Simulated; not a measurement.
SiS2: response to strain

Take SiS$_{2}$ (space group Ibam, No. 72; made of chains) as the base.

```
CELL_PARAMETERS angstrom
     -3.18296     5.55665     2.79625
      3.18296    -5.55665     2.79625
      3.18296     5.55665    -2.79625
ATOMIC_POSITIONS crystal
  S  0.89628 0.81848 0.71476
  S  0.39628 0.68152 0.07780
  S  0.60372 0.31848 0.92220
  S  0.10372 0.18152 0.28524
  Si 0.75000 0.75000 0.00000
  Si 0.25000 0.25000 0.00000
```

Cartesian axes are those of the cell as printed.

Strains are applied to the cell and any free atomic positions relax; under biaxial strain the out-of-plane vector relaxes too.

Computed with PBE (PAW; 420 eV plane waves; scalar-relativistic without spin-orbit coupling).

Notes on the quantities. energy relative to the base: free energy F.

| case | energy relative to the base | shortest interatomic distance | band gap |
|---|---|---|---|
| base | 0 meV/atom | 2.149 Å | 3.10 eV |
| biaxial strain −3.36 %, plane normal [001], relaxed out of plane | +0.7 meV/atom | 2.149 Å | 3.03 eV |
| biaxial strain −0.26 %, plane normal [001], relaxed out of plane | 0.0 meV/atom | 2.149 Å | 3.09 eV |
| isotropic strain −5.00 % | +27 meV/atom | 2.131 Å | 2.89 eV |
| isotropic strain −1.15 % | +1.4 meV/atom | 2.144 Å | … |
| isotropic strain −0.92 % | +0.9 meV/atom | 2.145 Å | … |
| uniaxial strain ε_xx = +1.06 % | 0.0 meV/atom | 2.149 Å | … |
| uniaxial strain ε_xx = +4.05 % | +0.2 meV/atom | 2.149 Å | 3.14 eV |
| uniaxial strain ε_yy = −2.60 % | +0.1 meV/atom | 2.149 Å | 3.08 eV |

Problem. Fill in the withheld entries from the trend.

Solution. 
- isotropic strain −1.15 %, band gap: 3.05 eV
- isotropic strain −0.92 %, band gap: 3.06 eV
- uniaxial strain ε_xx = +1.06 %, band gap: 3.11 eV

A biaxial case was relaxed in a doubled cell and then solved in the primitive one. No phonon test of stability was made. No dispersion term is included, though the crystal is made of layers, chains or molecules, so its spacings can come out too wide.
